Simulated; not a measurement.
The parent structure is LiNbO₂ (space group P6_3/mmc, No. 194; a = 2.892 Å, c = 10.393 Å).

Now apply this change: a hydrostatic pressure of 10 GPa.

Levels (PAW): PBEsol (420 eV, no spin-orbit coupling); PBEsol+SOC (420 eV, noncollinear with spin-orbit coupling).

The geometry is relaxed with PBEsol.

PBEsol band gap: 1.71 eV
PBEsol gap character: direct at Γ
PBEsol pressure: 10.00 GPa

Question: What does PBEsol+SOC give at this geometry for the band gap, gap character and pressure?

Answer: The band gap falls by 0.05 eV to 1.66 eV; the gap character stays direct at Γ; the pressure remains 10.00 GPa.

Single points use the geometry relaxed with PBEsol. Differences between runs with and without spin-orbit coupling are approximate. Load acts through the strain it causes; cell and atoms are relaxed under it. No phonon test of stability was made. Competing high-pressure phases were not computed.
